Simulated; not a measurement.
# A computed series for PbF2: response to strain

The parent structure is PbF2 in the fluorite structure (space group Fm-3m, No. 225).

```xyz
3
Lattice="0.0000 2.9493 2.9493 2.9493 0.0000 2.9493 2.9493 2.9493 0.0000" Properties=species:S:1:pos:R:3 pbc="T T T"
Pb     0.0000     0.0000     0.0000
F      1.4747     1.4747     1.4747
F      4.4240     4.4240     4.4240
```

Strains are applied to the cell and any free atomic positions relax.

Calculations: Kohn–Sham DFT with the PBEsol functional, run with PAW and 420 eV plane waves, no spin-orbit coupling.

Notes on the quantities. energy relative to the base: free energy F.

```csv
case,energy relative to the base,pressure,shortest interatomic distance
base,0 meV/atom,-0.01 GPa,4.827 bohr
isotropic strain −3.00 %,+37 meV/atom,8.68 GPa,4.682 bohr
isotropic strain −2.50 %,+25 meV/atom,6.95 GPa,4.706 bohr
isotropic strain −1.50 %,+8.7 meV/atom,3.85 GPa,4.754 bohr
isotropic strain −1.00 %,+3.8 meV/atom,2.47 GPa,4.778 bohr
isotropic strain −0.50 %,+1.0 meV/atom,1.18 GPa,4.803 bohr
isotropic strain +0.50 %,+0.9 meV/atom,-1.11 GPa,4.851 bohr
isotropic strain +1.00 %,+3.6 meV/atom,-2.13 GPa,4.875 bohr
isotropic strain +2.00 %,+14 meV/atom,-3.94 GPa,4.923 bohr
isotropic strain +3.00 %,+30 meV/atom,-5.48 GPa,4.972 bohr
```

No phonon test of stability was made.
